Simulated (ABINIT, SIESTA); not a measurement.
A SIESTA input for a self-consistent single point of WS₂ (P1, 6 atoms in the cell) (DFT, GGA PBE, numerical atomic orbitals DZP, PseudoDojo PBE standard norm-conserving potentials (rewritten from UPF to PSML)):

```
# files in the folder: W.psml S.psml (PseudoDojo PBE standard)
SystemName  WS2
SystemLabel siesta

NumberOfAtoms                6
NumberOfSpecies              2
%block ChemicalSpeciesLabel
  1 74 W
  2 16 S
%endblock ChemicalSpeciesLabel
LatticeConstant              1.0 Bohr
%block LatticeVectors
     6.017303721    0.000000000    0.000000000
    -3.008651860    5.211137107    0.000000000
     0.000000000    0.000000000   24.525394769
%endblock LatticeVectors
AtomicCoordinatesFormat      Ang
%block AtomicCoordinatesAndAtomicSpecies
    -0.000101895    1.828221532    3.229528173  1
     1.591710380    0.934370963    9.741380163  1
     0.006973442    1.841629056    8.200598762  2
     1.597752438    0.930843974    4.792749021  2
     1.591457235    0.907773767    1.673717924  2
    -0.011461600    1.830005709   11.296865956  2
%endblock AtomicCoordinatesAndAtomicSpecies

XC.functional                GGA
XC.authors                   PBE
PAO.BasisSize                DZP
PAO.EnergyShift              0.01 Ry
MeshCutoff                   350 Ry
%block kgrid.MonkhorstPack
    6   0   0  0.0
    0   6   0  0.0
    0   0   2  0.0
%endblock kgrid.MonkhorstPack
OccupationFunction           FD
ElectronicTemperature        10 K

MaxSCFIterations             150
SCF.Mixer.Method             Pulay
SCF.Mixer.Weight             0.1
SCF.Mixer.History            6
SCF.DM.Tolerance             1.0E-05
Diag.ParallelOverK           true
WriteForces                  true
```

Question: Translate this input to ABINIT.

Answer: One input that does it (others would too):

```
# WS2, PseudoDojo nc-sr-05 PBE standard
pp_dirpath "./"
pseudos "W.upf, S.upf"
acell 3.1842200000 3.1842196439 12.9782800000 Angstrom
rprim
         1.0000000000    0.0000000000    0.0000000000
        -0.5000000559    0.8660253715    0.0000000000
         0.0000000000    0.0000000000    1.0000000000
natom 6
ntypat 2
znucl 74 16
typat 1 1 2 2 2 2
xred
         0.3314540000    0.6629720000    0.2488410000
         0.6692910000    0.3388330000    0.7505910000
         0.3361070000    0.6678340000    0.6318710000
         0.6705490000    0.3375540000    0.3692900000
         0.6643890000    0.3291880000    0.1289630000
         0.3282100000    0.6636190000    0.8704440000
ecut 37 Ha
occopt 1
nband 28
kptopt 1
ngkpt 6 6 2
nshiftk 1
shiftk 0 0 0
nstep 60
toldfe 1.0e-09
prtwf 0
prtden 0
enunit 1
```

Basis settings and potentials, where a program has them, do not carry over. This input uses DFT, PBE, plane waves, norm-conserving pseudopotentials (PseudoDojo nc-sr-05 PBE standard).

The starting cell comes from a database of computed structures (which also holds hypothetical and non-ambient phases and stackings), without a prior relaxation at this level. Its atoms were displaced at random from the sites of space group no. 194.
